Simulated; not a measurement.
## PbS with two functionals

Start from PbS (space group Cmcm, No. 63; a = 4.111 Å, b = 11.626 Å, c = 4.269 Å; a cell from a computed database, its experimental status unchecked; a molecular crystal).

(Cell as relaxed with PBE-D3(BJ).)

Levels (PAW, earlier PAW set): PBE-D3(BJ) (420 eV, no spin-orbit coupling); r2SCAN+rVV10 (500 eV, scalar-relativistic without spin-orbit coupling).

Each level relaxes its own structure.

| quantity | PBE-D3(BJ) | r2SCAN+rVV10 |
|---|---|---|
| volume per atom | 25.51 Å³ | (withheld) |
| space group | Cmcm (No. 63) | (withheld) |
| band gap | 1.06 eV | (withheld) |
| gap character | indirect, k = (0.444, -0.444, 3/8) in the run's primitive reciprocal basis → Σ₀–Γ (27 % along) | (withheld) |

Problem. What does r2SCAN+rVV10 give?

Solution. 
- volume per atom, r2SCAN+rVV10: 25.81 Å³
- space group, r2SCAN+rVV10: Cmcm (No. 63)
- band gap, r2SCAN+rVV10: 1.34 eV
- gap character, r2SCAN+rVV10: indirect, k = (0.444, -0.444, 3/8) in the run's primitive reciprocal basis → Y

PBE-D3(BJ)'s volume per atom lies 0.30 Å³ below r2SCAN+rVV10's (1.2 %); PBE-D3(BJ)'s band gap lies 0.28 eV below r2SCAN+rVV10's; they disagree on the gap character; the two agree on the space group. Neither level is exact; r2SCAN+rVV10 is the comparison here, not a measurement.

Spin-orbit coupling, missing from the scalar runs, can matter with Pb. No phonon test of stability was made. The D3 term's C6 switches between coordination references near this geometry, which can add small steps to energies. This is not the structure that PbS has at room temperature and ambient pressure.
